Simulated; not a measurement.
BiOF, pressure series

Consider BiOF (space group P4/nmm, No. 129; a = 3.737 Å, c = 6.163 Å).

Cell and atoms are relaxed at each pressure.

Calculations: PBEsol (plane waves to 420 eV, PAW, scalar-relativistic without spin-orbit coupling).

```tsv
pressure (GPa)	volume per atom (Å³/atom)
-2	14.641
-1	14.484
0	14.341
3	13.958
7	?
15	12.833
30	11.897
50	11.028
```

Fit the third-order Birch–Murnaghan form P(V) = (3B₀/2)[(V₀/V)^(7/3) − (V₀/V)^(5/3)]·[1 + (3/4)(B₀′ − 4)((V₀/V)^(2/3) − 1)] (squares taken in P) to the rows shown and predict the withheld row.

Least squares on the printed values gives V₀ = 14.344 Å³/atom, B₀ = 105 GPa, B₀′ = 4.5; this predicts 13.530 Å³/atom, and the run gives 13.525 Å³/atom, 0.005 lower.

Load acts through the strain it causes; cell and atoms are relaxed under it. Stability against distortions was not tested. No other phases were tried under pressure.

The program is a quantum-chemistry and plane-wave code.
